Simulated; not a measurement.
A (111) superlattice of 3 double layers of BeTe and 12 of CdS (both in the zinc blende type), in-plane lattice that of CdS; the cell holds Be3Te3Cd12S12 (CdS held in this type, which need not be the stable form). The layers are 9.6 Å (BeTe) and 41.1 Å (CdS) thick, and the averaged potential energy of an electron has a slope of -2.3 MV/cm × e in BeTe.

Level of theory: PBE (plane waves to 420 eV, PAW). Spin–orbit coupling is left out. The superlattice has no gap at this level, so charge can move between the layers and screen the fields. Its k-point mesh 9×9×1, Fermi–Dirac width 0.01 eV.

If the steps in potential at the two interfaces cancel, what slope does periodicity ask of CdS, and what drop builds up across BeTe?

The potential must return over a period, so the slope in CdS is −(-2.3) × 9.6 / 41.1 = +0.5 MV/cm × e if the steps at the two interfaces cancel; the supercell shows +1.2, so here the steps don't cancel or the potential isn't a straight line across each layer, and the simple rule fails. The drop across BeTe is 0.22 eV.
